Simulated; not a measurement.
Terminations of the (110) surface of bcc V, measured from the surface 'clean 1x1'. Atoms come from or go to: Co: hcp Co, ferromagnetic, In: tetragonal indium, Ir: fcc Ir, Mn: fcc-type Mn, layered antiferromagnet, Mo: bcc Mo, Pt: fcc Pt, Re: hcp Re, Ru: hcp Ru, V: bcc V. ΔE is the energy of forming the row's surface from that one (negative: more stable at these reservoirs); the vacuum level's shift is aligned on the shared bottom. No zero-point or thermal terms. These are constructed structures in small cells; real faces may alloy, dewet or reconstruct in larger ones, and not all known structures of the face are among them. Slabs of about 10 Å with all that they carry, Fermi-Dirac smearing of 0.1 eV. Bottom of the slabs: a bare face, its two planes held. Relaxed from the named starts with such symmetry as they have, on meshes of like density; energies extrapolated to zero smearing; no spin-orbit coupling, no U. Spin-polarised runs, if any, are marked in brackets, and their order is one that fits the cell; the others ran without spin. A dash marks a value that is undefined for that row (no clear gap, or no work function of a gapped slab) or was not read reliably on its mesh.

Level of theory: PBE (plane waves to 420 eV, PAW).

| surface | atoms added per 1x1 | ΔE per 1x1 (eV) | shift of the vacuum level (eV) | work function (eV) |
|---|---|---|---|---|
| a layer of Re in place of the second plane | +1 Re, -1 V | -0.37 | 0.01 | 4.74 |
| a pseudomorphic layer of Co in the host's stacking [spin, 1.3 μB a cell] | +1 Co | ? | -0.48 | 4.25 |
| a pseudomorphic layer of Ir in the host's stacking | +1 Ir | -0.62 | 0.21 | 4.94 |
| a pseudomorphic layer of Re in the host's stacking | +1 Re | -0.24 | 0.04 | 4.77 |
| one row in 4 of the top plane missing | -0.25 V | 0.19 | -0.60 | 4.13 |
| a pseudomorphic layer of Pt in the host's stacking | +1 Pt | -1.02 | -0.01 | 4.72 |
| a layer of Ru in place of the second plane | +1 Ru, -1 V | ? | -0.05 | 4.68 |
| a layer of In in place of the second plane | +1 In, -1 V | ? | 0.50 | 5.22 |
| one row in 2 of the top plane missing | -0.5 V | 0.44 | -1.08 | 3.65 |
| a layer of Mn in place of the second plane [spin start, no net moment] | +1 Mn, -1 V | -0.22 | -0.04 | 4.69 |
| a layer of Mo in place of the second plane | +1 Mo, -1 V | 0.01 | -0.03 | 4.70 |
| a pseudomorphic layer of Ru in the host's stacking | +1 Ru | -0.30 | -0.10 | 4.63 |

Fill in the missing entries.


- a pseudomorphic layer of Co in the host's stacking [spin, 1.3 μB a cell], ΔE per 1x1 (eV): -0.23
- a layer of Ru in place of the second plane, ΔE per 1x1 (eV): -0.12
- a layer of In in place of the second plane, ΔE per 1x1 (eV): 1.67
